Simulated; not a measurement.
Consider W in the bcc (W type) structure (space group Im-3m, No. 229).

```
W
1.0
   -1.58464     1.58464     1.58464
    1.58464    -1.58464     1.58464
    1.58464     1.58464    -1.58464
W
1
Cartesian
  0.00000   0.00000   0.00000
```

The other end (x = 1) is Ta in the bcc (W type) structure (space group Im-3m, No. 229): 18.05 Å³/atom, gap zero.

Calculations: r2SCAN (PAW; 500 eV plane waves; scalar-relativistic without spin-orbit coupling).

Base values:

```
Property           Result
---------------  --------
Volume per atom  15.92 Å³
```

Perturbation: a fraction x = 0.333 of the W sites is given to Ta, ordered in a cell of 3 atoms (starting symmetry I4/mmm) and fully relaxed.

Tabulated Pauling electronegativity and covalent radius: W 2.36, 1.62 Å; Ta 1.50, 1.70 Å.

Starting cell:

```
CELL_PARAMETERS angstrom
      0.00000    -3.21574     0.00000
      0.00000     0.00000    -3.21574
      4.82362     1.60787     1.60787
ATOMIC_POSITIONS crystal
  Ta 0.00000 0.00000 0.00000
  W  0.33333 0.33333 0.66667
  W  0.66667 0.66667 0.33333
```

Problem. Estimate the effect on the mixing energy.

Solution. The mixing energy amounts to -0.12 eV/atom (to 0.01 eV only: unlike meshes or grids).

Problem. What happens to the volume per atom?

Solution. The volume per atom grows by 0.567 Å³, from 15.92 Å³ to 16.48 Å³.

Each cell is one ordered arrangement of few atoms, which overstates ordering effects compared with a random alloy. Whether these cells are dynamically stable was not tested. The final runs are not spin-polarised. An odd electron count without spin: TaW2.
